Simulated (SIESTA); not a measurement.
Checking a run of SIESTA on LaZnFeSbO₆ (F-43m, 10 atoms in the cell). The aim is a self-consistent single point with DFT, GGA PBEsol+U, numerical atomic orbitals DZP, PseudoDojo PBEsol standard norm-conserving potentials (rewritten from UPF to PSML).

Input:

```
# files in the folder: La.psml Zn.psml Fe.psml Sb.psml O.psml (PseudoDojo PBEsol standard)
SystemName  LaZnFeSbO6
SystemLabel siesta

NumberOfAtoms                10
NumberOfSpecies              5
%block ChemicalSpeciesLabel
  1 57 La
  2 30 Zn
  3 26 Fe
  4 51 Sb
  5 8 O
%endblock ChemicalSpeciesLabel
LatticeConstant              5.629906 Ang
%block LatticeVectors
     0.000000000    0.707106833    0.707106833
     0.707106833    0.000000000    0.707106833
     0.707106833    0.707106833    0.000000000
%endblock LatticeVectors
AtomicCoordinatesFormat      Bohr
%block AtomicCoordinatesAndAtomicSpecies
     3.761447884    3.761447884    3.761447884  1
    11.284343651   11.284343651   11.284343651  2
     0.000000000    0.000000000    0.000000000  3
     7.522895767    7.522895767    7.522895767  4
     3.774387264    7.522895767    7.522895767  5
     7.522895767   11.271404270    7.522895767  5
    11.271404270    7.522895767    7.522895767  5
     7.522895767    3.774387264    7.522895767  5
     7.522895767    7.522895767   11.271404270  5
     7.522895767    7.522895767    3.774387264  5
%endblock AtomicCoordinatesAndAtomicSpecies

XC.functional                GGA
XC.authors                   PBEsol
PAO.BasisSize                DZP
PAO.EnergyShift              0.005 Ry
MeshCutoff                   350 eV
%block kgrid.MonkhorstPack
    3   0   0  0.0
    0   3   0  0.0
    0   0   3  0.0
%endblock kgrid.MonkhorstPack
OccupationFunction           FD
ElectronicTemperature        100.0 meV
Spin                         polarized
%block DM.InitSpin
  1 +0.00
  2 +0.00
  3 +4.00
  4 +0.00
  5 +0.00
  6 +0.00
  7 +0.00
  8 +0.00
  9 +0.00
  10 +0.00
%endblock DM.InitSpin
DFTU.ProjectorGenerationMethod 2
DFTU.CutoffNorm              0.9
DFTU.FirstIteration          true
%block DFTU.proj
  Fe 1
  n=3 2
  5.30 0.00
  0.00 0.00
%endblock DFTU.proj

MaxSCFIterations             150
SCF.Mixer.Method             Pulay
SCF.Mixer.Weight             0.1
SCF.Mixer.History            6
SCF.DM.Tolerance             1.0E-05
Diag.ParallelOverK           true
WriteForces                  true
Charge.Mulliken              end
```

Log, with long lists cut:

```
reinit: Reading from file input.fdf

reinit: System Name: LaZnFeSbO6
reinit: System Label: siesta

NOTE on units for spin output:
{S} is the spin magnetic moment, in units of the Bohr magneton,
assuming a g-factor for the electron spin of exactly 2.
   [... lines left out ...]

                        Single-point calculation

superc: Internal auxiliary supercell:     5 x     5 x     5  =     125
superc: Number of atoms, orbitals, and projectors:   1250  19125  22250

outcell: Unit cell vectors (Ang):
        0.000000    3.980945    3.980945
        3.980945    0.000000    3.980945
        3.980945    3.980945    0.000000

outcell: Cell vector modules (Ang)   :    5.629906    5.629906    5.629906
outcell: Cell angles (23,13,12) (deg):     60.0000     60.0000     60.0000
outcell: Cell volume (Ang**3)        :    126.1794
new_DM -- step:     1
Initializing Density Matrix...

Attempting to read DM from file... Failed...
initDM: WARNING: atom 2 has a closed-shell and cannot be polarized
DM filled with atomic data (user-defined):

InitMesh: MESH = 16 x 16 x 16 = 4096
InitMesh: Mesh cutoff (required, used) =    25.725    33.484 Ry
hubbard_term: recalculating local occupations    1
hubbard_term: maximum change in local occup.    0.925438
hubbard_term: recalculating Hamiltonian

stepf: Fermi-Dirac step function
hubbard_term: recalculating local occupations    1
hubbard_term: maximum change in local occup.    0.798589
hubbard_term: recalculating Hamiltonian
        iscf     Eharris(eV)        E_KS(eV)     FreeEng(eV)     dDmax    Ef(eV) dHmax(eV)
   scf:    1   -15046.418227   -15256.140303   -15256.314868  1.679326 -1.468244 85.394046
     spin moment: {S} , |S| = {        0.0        0.0    0.56495 }     0.56495
   scf:    2   -15430.975699   -15397.896718   -15397.932292  1.478014 -4.683480 14.864419
     spin moment: {S} , |S| = {        0.0        0.0    0.00043 }     0.00043
   scf:    3   -15400.591194   -15399.301371   -15399.335094  0.041083 -5.074137 12.160706
   [... lines left out ...]
hubbard_term: recalculating local occupations   22
hubbard_term: maximum change in local occup.    0.000398
   scf:   29   -15401.337471   -15401.337471   -15401.365228  0.000024 -5.477818  0.000134
     spin moment: {S} , |S| = {        0.0        0.0   -0.00004 }    -0.00004
hubbard_term: recalculating local occupations   23
hubbard_term: maximum change in local occup.    0.000398
   scf:   30   -15401.337471   -15401.337471   -15401.365228  0.000010 -5.477819  0.000089
     spin moment: {S} , |S| = {        0.0        0.0   -0.00002 }    -0.00002
SCF Convergence by DM+H criterion
max |DM_out - DM_in|         :     0.0000099407
max |H_out - H_in|      (eV) :     0.0000890784
DFT+U population converged by dTol_pop criteria:
max |pop(DFT+U)_i - pop(DFT+U)_j|:     0.0003976337
SCF cycle converged after 30 iterations

Using DM_out to compute the final energy and forces
hubbard_term: recalculating local occupations   24
hubbard_term: maximum change in local occup.    0.000398
hubbard_term: recalculating Hamiltonian and forces

siesta: E_KS(eV) =           -15401.3374

siesta: E_KS - E_eggbox =    -15401.3374

siesta: Atomic forces (eV/Ang):
     1    0.000618    0.000618    0.000618
     2    0.031434    0.031434    0.031432
     3    0.051796    0.051796    0.051796
     4   -0.060982   -0.060982   -0.060982
   [... lines left out ...]
siesta: FreeEng =    -15401.365201
siesta: Cell volume =        126.179421 Ang**3
siesta:        6014.09697559       5535.36029947  kBar
   [... lines left out ...]
     4     0.850915   14.149085    0.000034  Sb
     5    -0.554208    6.554208   -0.000006  O
     6    -0.547865    6.547865   -0.000021  O
     7    -0.547865    6.547865   -0.000021  O
     8    -0.554208    6.554208   -0.000006  O
     9    -0.547865    6.547865   -0.000021  O
    10    -0.554208    6.554208   -0.000006  O
 Total     0.000000               -0.000023
```

**Question.** Is anything amiss in this input, and did it matter?

**Answer.** The run is not sound. The fault is an energy in the wrong unit. The mesh cutoff is given as 350 eV, which SIESTA converts to only 25.725 Ry, where 350 Ry was meant. The real-space grid (16 x 16 x 16) is then far too coarse, and the energy, forces and moment are artefacts of it. To fix it, give the cutoff in Ry. The run converged in 30 iterations without an error; against the sound input the free energy goes down by 19.8 eV/atom, the pressure goes from -1.86 to 601.4 GPa, the largest force goes from 0.581 to 9.557 eV/Å and the size of the net moment goes from 0.48 to 0.00 μB/atom.

An input that runs soundly differs in these lines (not the only fix; some lines may just follow from the change or write a value another way):
```diff
-MeshCutoff                   350 eV
+MeshCutoff                   350 Ry
```

With that input, the run converged in 96 iterations: free energy E − TS -15203.5701 eV; Fermi level (on the code's own zero) -3.83 eV; pressure -1.86 GPa; largest force (vector length) 0.581 eV/Å; size of the cell's spin moment 4.75 μB (DFT, GGA PBEsol+U, numerical atomic orbitals DZP, PseudoDojo PBEsol standard norm-conserving potentials (rewritten from UPF to PSML)).

On the sound input: the starting cell comes from a database of computed structures (which also holds hypothetical and non-ambient phases and stackings), without a prior relaxation at this level. With one magnetic atom in the cell only a parallel order is possible. With U or open f shells several self-consistent states can exist. Values carry the incompleteness of an atom-centred basis. Without a gap this mesh is coarse (it stands for a supercell whose shortest vector is 17 Å).
